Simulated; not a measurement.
Model: Mo(110), 3x3 cell, 3 layers, lowest layer fixed; cell 9.4 x 8.1 Å at 55°; about 4 Å thick over the host's atoms, 9 atoms held. Computed with PBE-D3(BJ) (plane waves to 420 eV, PAW). Sampling: 4x4x1 k points. The slab states were run without spin polarisation. No Hubbard U. Slab thickness, cell and mesh are as stated and are not converged limits. The barrier is the height of the path's highest image over the relaxed start (climbing-image NEB); no vibrational corrections are included. The top of this path has two imaginary modes (115i and 100i cm⁻¹), so it is not a true transition state, and a lower route beside this path is likely. The ends were relaxed from one prepared geometry each.

The reaction: F adatom hops from the site above a top-layer Mo to the site near above Mo of a lower layer. Only these two sites were compared, so a lower one may exist.

Start:

```
atom     x (Å)  y (Å)  z (Å)
------  ------  -----  -----
Mo(3)   10.959  2.210  5.304
Mo(15)   6.261  4.427  5.599
Mo(16)   7.831  4.428  3.149
Mo(18)  10.956  6.646  5.303
Mo(24)   9.400  4.427  5.293
Mo(25)  10.958  4.428  3.157
F(a0)    6.262  4.426  7.498
```

End:

```
atom     x (Å)  y (Å)  z (Å)
------  ------  -----  -----
Mo(3)   10.951  2.221  5.310
Mo(15)   6.222  4.427  5.352
Mo(16)   7.827  4.428  3.174
Mo(18)  10.951  6.635  5.307
Mo(24)   9.432  4.429  5.352
Mo(25)  10.963  4.427  3.130
F(a0)    7.826  4.428  6.853
```

**Question.** Give the geometry at the top of this path.

**Answer.** 
| atom | x (Å) | y (Å) | z (Å) |
|---|---|---|---|
| Mo(3) | 10.96 | 2.21 | 5.31 |
| Mo(15) | 6.24 | 4.43 | 5.44 |
| Mo(16) | 7.81 | 4.43 | 3.18 |
| Mo(18) | 10.96 | 6.65 | 5.31 |
| Mo(24) | 9.44 | 4.43 | 5.29 |
| Mo(25) | 10.94 | 4.43 | 3.16 |
| F(a0) | 7.25 | 4.44 | 7.15 |
It lies 0.15 eV over the start.
